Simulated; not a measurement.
**How far PBE and PBEsol part for ZnS, Zn vacancy**

The parent structure is an 8-atom supercell of ZnS in the zinc blende structure (space group F-43m, No. 216; a = 5.4435 Å) at its relaxed geometry.

(Cell as relaxed with PBE.)

Levels (PAW, earlier PAW set): PBE (420 eV, scalar-relativistic without spin-orbit coupling); PBEsol (420 eV, scalar-relativistic without spin-orbit coupling).

Each level relaxes its own structure.

Perturbation: one Zn atom is removed, atoms relaxed at fixed cell, starting from a slightly rattled geometry.

```json
[
 {"quantity": "largest displacement of a host atom from its site in the perfect cell", "PBE": "0.06 Å", "PBEsol": "(withheld)"},
 {"quantity": "pressure", "PBE": "-1.2 GPa", "PBEsol": "(withheld)"}
]
```

What does PBEsol give?


- largest displacement of a host atom from its site in the perfect cell, PBEsol: 0.03 Å
- pressure, PBEsol: -2.3 GPa

PBE's pressure lies 1.1 GPa above PBEsol's. Neither level is exact; PBEsol is the comparison here, not a measurement.

Other magnetic orders, which the real material may have, were not ruled out. The cell is small, so the values are those of an ordered compound at a high defect concentration; dilute-limit values will differ. The mesh was chosen for an insulator and is coarse for the gapless case.
